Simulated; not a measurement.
Cost and result by functional for the adsorption energy of OH on monolayer 1H WS2, one in a 3x3 cell, started at the site 'bridge S-S (span 3.2 Å)', in the program (plane waves, PAW). Single points on the PBE structure, on one kind of machine; costs are rough ratios of the slab run's core time (references not counted) to the cheapest single point. r2SCAN's cost holds its higher cutoff (500 against 420 eV). Differences are taken against r2SCAN for comparison alone: no measured value is at hand, so the table doesn't rank accuracy. The points keep PBE's geometry, so the relaxation of a polaron and the settling of charge on one site are left out.

Host crystal: monolayer 1H WS2, with a band gap (PBE, scalar-relativistic without spin-orbit coupling).

Set-up: 29 atoms; mesh 2x2x1; 0.01 eV smearing; dipole correction on; 1 atoms held, the rest relaxed; no symmetry held; spin-polarised, ending with about 1.0 μB a cell; orders that need a larger cell were not tried, no spin-orbit, no U, no dispersion correction. At the end it is bonded to S. In PBE it is, or lies within 0.03 eV of, the lowest of the starts that converged. These notes are the PBE run's. r2SCAN: The program's check for a lower electronic state was not made. Adsorption energies are against H2O(g) − ½ H2(g). A negative adsorption energy means that the adsorbate is more stable on the surface than in its reference.

```tsv
functional	relative cost	adsorption energy (eV)	less r2SCAN (eV)
RPBE	1	2.67	0.05
r2SCAN	2	2.62	0.00
PBE (the relaxed run's value)	–	2.59	-0.04
```

The values span 0.08 eV, while the single points' costs differ by a factor of roughly 2. Differences are of unrounded values.

The program is a first-principles code.
